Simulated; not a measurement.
```
CELL_PARAMETERS angstrom
      3.44789     0.00000     0.00000
     -1.72395     2.98596     0.00000
      0.00000     0.00000    26.56230
ATOMIC_POSITIONS crystal
  Be 0.00000 0.00000 0.99862
  S  0.00000 0.00000 0.07776
  Be 0.33333 0.66667 0.10412
  S  0.33333 0.66667 0.18374
  Be 0.66667 0.33333 0.21015
  S  0.66667 0.33333 0.28977
  Be 0.00000 0.00000 0.31617
  S  0.00000 0.00000 0.39585
  Be 0.33333 0.66667 0.42188
  Se 0.33333 0.66667 0.50636
  Be 0.66667 0.33333 0.53759
  Se 0.66667 0.33333 0.62157
  Be 0.00000 0.00000 0.65277
  Se 0.00000 0.00000 0.73675
  Be 0.33333 0.66667 0.76796
  Se 0.33333 0.66667 0.85193
  Be 0.66667 0.33333 0.88314
  Se 0.66667 0.33333 0.96705
```

Levels used, each named beside its values: PBE (plane waves to 420 eV, PAW); HSE06 (plane waves to 420 eV, PAW). Geometries and values that name no level are of the first. Scalar-relativistic, without spin–orbit coupling; PBE gaps are too small against experiment. Its k-point mesh 9×9×1, Fermi–Dirac width 0.01 eV. HSE06 ran on meshes of its own (9×9×3, 9×9×2); its edges and gaps are taken over the mesh and over extra points off it, mostly where PBE has its edges.

### Question
This cell holds two materials in layers. Name them, and give its gap and band alignment.

### Answer
A (111) superlattice of 4 double layers of BeS and 5 of BeSe (both in the zinc blende type), in-plane lattice that of BeS; the cell holds Be9S4Se5. Offsets are the edge of BeSe less that of BeS.
```
Item                                                                                    Result
-----------------------------------------------------------------------  ---------------------
strain of bulk BeSe held on this lattice, in plane and along the normal  -5.83 %, then +2.36 %
PBE gap of the superlattice over the mesh and listed points off it                     2.02 eV
slope of the mean potential energy in BeS                                       -1.3 MV/cm × e
slope of the mean potential energy in BeSe                                      +0.9 MV/cm × e
valence offset, BeSe less BeS (PBE)                                                   +1.21 eV
conduction offset, BeSe less BeS (PBE)                                                +0.11 eV
alignment (PBE)                                                            type II (staggered)
valence offset, BeSe less BeS (HSE06 edges on the PBE line-up)                        +1.31 eV
conduction offset, BeSe less BeS (HSE06 edges on the PBE line-up)                     +0.06 eV
```
